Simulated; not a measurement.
We consider TeO2 (within 0.1 Å of P4₁2₁2, No. 92, 12 atoms in the cell; start mp-561224), described by r²SCAN (PAW).

Settings: plane-wave cutoff 560 eV, 8×8×6 k mesh (along the axes of the cell as run), Fermi–Dirac smearing 0.01 eV, scalar-relativistic PAW data made under PBE.

Cell (relaxed at this level):

Space group P2₁2₁2₁ (No. 19); a = 4.8384 Å, b = 4.8516 Å, c = 7.7062 Å, α = 90.00°, β = 90.00°, γ = 90.00°

```json
[
 {"atom": "Te", "site": "4a", "symmetry": "1", "x": "0.2802", "y": "0.0303", "z": "0.1249"},
 {"atom": "O", "site": "4a", "symmetry": "1", "x": "0.0132", "y": "0.3618", "z": "0.0584"},
 {"atom": "O", "site": "4a", "symmetry": "1", "x": "0.3897", "y": "0.2613", "z": "0.3086"}
]
```

Q: What does this level give for the band gap, smallest direct gap on the k points sampled and Γ–Γ gap?

A: 
band gap: 3.44 eV
smallest direct gap on the k points sampled: 3.51 eV
Γ–Γ gap: 3.88 eV

Spin–orbit coupling is not included.

The computed numbers hold no vibrational or temperature effects.

Cost on a shared machine: roughly 2.1 core-minutes.

A start named mp-… is a Materials Project structure, which need not be a measured phase.

The program is a quantum-chemistry and plane-wave code.
